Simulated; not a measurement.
The slab is beta-cristobalite SiO2(111) with single silanols, 2x2 cell, lowest Si atoms H-capped and held; cell 10.3 x 10.3 Å at 60°; in-plane lattice constant set by hand; about 7 Å thick over the host's atoms, 24 atoms held. The numbers are results of PBE-D3(BJ) (plane waves to 420 eV, PAW), not measurements. Sampling: 1x1x1 k points. The slab states were run without spin polarisation. Results hold for this slab, coverage and mesh. No zero-point or entropy terms are included. Each state was relaxed from one prepared geometry.

End state of this step: H2O attacks the fragment of GeCl4 (twice exchanged) and HCl forms. Atoms near the product:

```csv
atom,x (Å),y (Å),z (Å)
O(50),7.112,5.080,9.022
O(52),12.608,4.162,9.069
H(53),11.970,4.474,9.733
O(54),9.878,8.627,9.345
H(55),10.479,7.991,9.776
Ge(a0),6.350,6.498,9.813
Cl(a2),5.068,5.723,11.316
Cl(a4),10.427,6.008,11.126
O(c0),7.756,7.259,10.603
H(c1),9.147,6.385,10.917
H(c2),8.214,7.953,10.070
```

**Question.** What energy does it take to move HCl into the gas, one a cell, with the surface relaxed behind it, and what are its closest contacts before it leaves?

**Answer.** 0.49 eV. Its closest contacts to the rest of the cell: H(c1)...O(c0) 1.67 Å, H(c1)...H(c2) 2.01 Å, H(c1)...H(55) 2.38 Å.

The cristobalite slab is an idealised model of a hydroxylated silica surface, not a relaxed bulk phase.
